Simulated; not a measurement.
Surface energy of the (111) surface of rutile TiO2 in its 1x1 cell (cut with top plane Ti, bottom plane 3 O + Ti), relaxed from an ideal cut (the real face may reconstruct), with unlike faces, outermost plane spacing 0.52 Å in the ideal cut, worked from total energies, which count from the potentials' own zero.

Method: HSE06, at the PBE geometry (plane waves to 420 eV, PAW).

Slab: 36 atoms, O24Ti12, 12.5 Å thick at the start; k 3x3x1, smearing 0.025 eV, dipole-corrected; single point; on the structure that PBE left under its start's symmetry; no spin, no spin-orbit, no U.

| quantity | value |
|---|---|
| slab, O24Ti12 | -43648.6855 eV |
| bulk cell, O4Ti2, on the slab's in-plane mesh | -7275.7726 eV |
| area of one face | 29.047 Å² |

Task: What surface energy follows, as the mean over the slab's two faces?

Result: the slab holds N = 6 bulk cells, so E(slab) − N·E(bulk) = 5.950 eV. Divided by 2A = 58.09 Å² this is 102.4 meV/Å², and with 1 eV/Å² = 16.02 J/m², γ = 1.64 J/m².
